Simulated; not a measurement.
The reference is MoSe₂ in the 2H-MoS2 type structure (space group P6_3/mmc, No. 194; a = 3.2278 Å, c = 12.3469 Å; layered, stacked along the Cartesian z axis).

Modification: the cell is scaled by 1.0328 in all directions, atoms relaxed at fixed cell.

Levels (PAW): PBEsol-D3(BJ) (420 eV, no spin-orbit coupling); r2SCAN (500 eV, without spin-orbit coupling); HSE06 (420 eV, without spin-orbit coupling).

At the geometry relaxed with PBEsol-D3(BJ), these levels gave the following band gaps, in shuffled order: (a) 1.24 eV, (b) 0.86 eV, (c) 0.72 eV.

Problem. Match each gap to its level.

Solution. (a) HSE06; (b) r2SCAN; (c) PBEsol-D3(BJ).

Single points use the geometry relaxed with PBEsol-D3(BJ). HSE06 gaps are upper bounds (no full band path). The cells carry an imposed strain or load. Whether these cells are dynamically stable was not tested.
